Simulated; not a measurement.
Band offsets of MgSe less CdS at a (0001) junction, both in the wurtzite type (MgSe held in this type, which need not be the stable form) on the lattice of CdS, plain interfaces, from a 6/6 superlattice relaxed at PBE. Every level ran on that geometry; hybrids on coarser meshes.

Levels used, each named beside its values: PBE (plane waves to 420 eV, PAW); HSE06 (plane waves to 420 eV, PAW); HSE06 with spin-orbit coupling (plane waves to 420 eV, PAW). Geometries and values that name no level are of the first. Values not marked SOC have no spin–orbit coupling; PBE gaps are too small against experiment. Its k-point mesh 9×9×1, Fermi–Dirac width 0.01 eV. HSE06 ran on meshes of its own (6×6×3, 6×6×1); its edges and gaps are taken over the mesh and over extra points off it, mostly where PBE has its edges.

| level | valence offset (eV) | conduction offset (eV) | alignment |
|---|---|---|---|
| PBE | -0.12 | – | – |
| HSE06 edges, PBE line-up | ___ | ___ | – |
| HSE06 | ___ | ___ | – |
| HSE06+SOC | ___ | ___ | – |

Question: Some entries are withheld; supply them.

Answer: 
- HSE06 edges, PBE line-up, valence offset (eV): -0.13
- HSE06 edges, PBE line-up, conduction offset (eV): +1.35
- HSE06, valence offset (eV): -0.06
- HSE06, conduction offset (eV): +1.42
- HSE06+SOC, valence offset (eV): +0.05
- HSE06+SOC, conduction offset (eV): +1.41

Against the last row, PBE's valence offset differs by -0.17 eV (PBE less that row).
